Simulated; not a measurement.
Start from BeS in the zinc blende structure (space group F-43m, No. 216; a = 4.8761 Å).

Structures relaxed with DFT with PBE, PAW potentials and a 420 eV plane-wave cutoff, no spin-orbit coupling.

Base:

Simulated powder pattern, Cu Kα1, λ = 1.54056 Å (kinematic, ideal powder, no thermal factors, no anomalous dispersion; the 10 strongest lines at most, above 2 %, up to 2θ = 90°):

```csv
2θ (°),I/Imax (%),hkl
31.76,100,(111)
36.84,30,(200)
53.08,40,(220)
63.19,34,(311)
66.35,6.1,(222)
78.38,6.3,(400)
87.03,15,(331)
89.90,8.7,(420)
```

After one change:

Simulated powder pattern, Cu Kα1, λ = 1.54056 Å (kinematic, ideal powder, no thermal factors, no anomalous dispersion; the 10 strongest lines at most, above 2 %, up to 2θ = 90°):

```json
[
 {"2θ (°)": "32.67", "I/Imax (%)": "100"},
 {"2θ (°)": "37.90", "I/Imax (%)": "30"},
 {"2θ (°)": "54.69", "I/Imax (%)": "40"},
 {"2θ (°)": "65.18", "I/Imax (%)": "34"},
 {"2θ (°)": "68.46", "I/Imax (%)": "6.1"},
 {"2θ (°)": "81.02", "I/Imax (%)": "6.4"}
]
```

**Question.** What was done to the base?
A. pressure 0.9 GPa
B. pressure −1 GPa
C. pressure 9 GPa
D. pressure 4.5 GPa

**Answer.** C, pressure 9 GPa. Its volume per atom is 13.34 Å³ against 14.49 Å³, and its space group is F-43m (No. 216).

Load acts through the strain it causes; cell and atoms are relaxed under it. No phonon test of stability was made. Competing high-pressure phases were not computed.
